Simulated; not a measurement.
**Pressure series in ZrN**

Start from ZrN in the rock salt structure (space group Fm-3m, No. 225; a = 4.586 Å).

Cell and atoms are relaxed at each pressure.

Computed with r2SCAN (PAW; 500 eV plane waves; scalar-relativistic without spin-orbit coupling).

| pressure (GPa) | volume per atom (Å³/atom) |
|---|---|
| -2 | 12.151 |
| -1 | 12.104 |
| 0 | 12.058 |
| 1.8 | 11.977 |
| 9 | 11.677 |
| 18 | ? |
| 30 | 10.979 |
| 45 | 10.586 |
| 60 | 10.251 |

Question: Fit the third-order Birch–Murnaghan form P(V) = (3B₀/2)[(V₀/V)^(7/3) − (V₀/V)^(5/3)]·[1 + (3/4)(B₀′ − 4)((V₀/V)^(2/3) − 1)] (squares taken in P) to the rows shown and predict the withheld row.

Answer: Least squares on the printed values gives V₀ = 12.058 Å³/atom, B₀ = 263 GPa, B₀′ = 4.2; this predicts 11.352 Å³/atom, and the run gives 11.352 Å³/atom, in agreement.

Load acts through the strain it causes; cell and atoms are relaxed under it. No phonon test of stability was made. Competing high-pressure phases were not computed. All final runs are without spin polarisation. An odd electron count without spin: ZrN.
